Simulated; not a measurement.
Abridged output:

```
Pseudopotential: Hf, paw, valence charge 26
Pseudopotential: C, paw, valence charge 4
Crystal: 6 atoms, lattice volume = 69.955 Å³
Basis set: ecut = 500 eV, 1775 PW (Γ), exchange–correlation on 108×108×180 points (64 copies of the dense FFT grid, shifted against one another)
Bands: 40, of which v1, the nominal top of the filled ones, is band 34 counted from 1 (33 counted from 0)
Symmetry: 8 space group operations
k-points: 144 of 847
Functional: x = r2scan, c = r2scan; τ floored in thin density (d = 2e-4 eV/Å³)
SCF iter   1: F=—  HF=-32475.735946 eV  |F-HF|=—  |Δ(HF+E_count)|=         —  Δρ=8.40e-2  dr2=5.55e0  dr2_τ=1.24e0  ethr=3.10e-3  ⟨swp⟩=5.9  Hψ=18829  notcnv=0  defer=4
SCF iter   2: F=—  HF=-32474.887387 eV  |F-HF|=—  |Δ(HF+E_count)|=   8.49e-1  Δρ=4.64e-2  dr2=1.56e0  dr2_τ=6.72e-2  ethr=3.10e-3  ⟨swp⟩=2.0  Hψ=11423  notcnv=0  defer=87
SCF 1 converged in 12 iterations: F = -32474.844635 eV  dr2 = 1.22e-10
SCF converged after 12 iterations
Free energy (F): -32474.844635 eV
Internal energy: -32474.826481 eV  (E = F + TS)
E sigma→0 (E₀):  -32474.835558 eV
Entropy (-TS):   -0.018155 eV (-3.026 meV/atom)
Fermi energy:    15.729639 eV
--- Forces (eV/Å), atoms counted from 1 ---
  atom   1  Hf     0.00000000     0.00037014     0.00000000
  atom   2  Hf     0.00000000    -0.00037014     0.00000000
  atom   3  C      0.00878548     0.00000000    -0.00000000
  atom   4  C     -0.00878548    -0.00000000     0.00000000
  atom   5  C     -0.00878548    -0.00000000    -0.00000000
  atom   6  C      0.00878548     0.00000000     0.00000000
--- Stress (GPa, compression-positive) ---
       -0.018357       0.000000       0.000000
        0.000000       0.016466       0.000000
        0.000000       0.000000       0.087394
  P = ⅓ Tr σ = 0.0285 GPa (0.285 kbar)
```

Problem. What was computed, and what are the main results?

Solution. HfC2, 6 atoms in the cell, with the program, r2SCAN, PAW, cutoff 500 eV, scalar-relativistic without spin-orbit coupling, earlier PAW set. The last SCF converged to F = -32474.844635 eV, or -5412.4741 eV per atom, at a pressure of 0.03 GPa. The total energy compares only with runs of the same code, potentials and settings.

Stability against distortions was not tested. All final runs are without spin polarisation. The cell was made from HfO2 by this change: O → C; the result is a hypothetical phase, not in the database extracts checked. HfC2 (to Cmcm) changed shape or symmetry markedly on relaxing and may have left the parent's structure type.
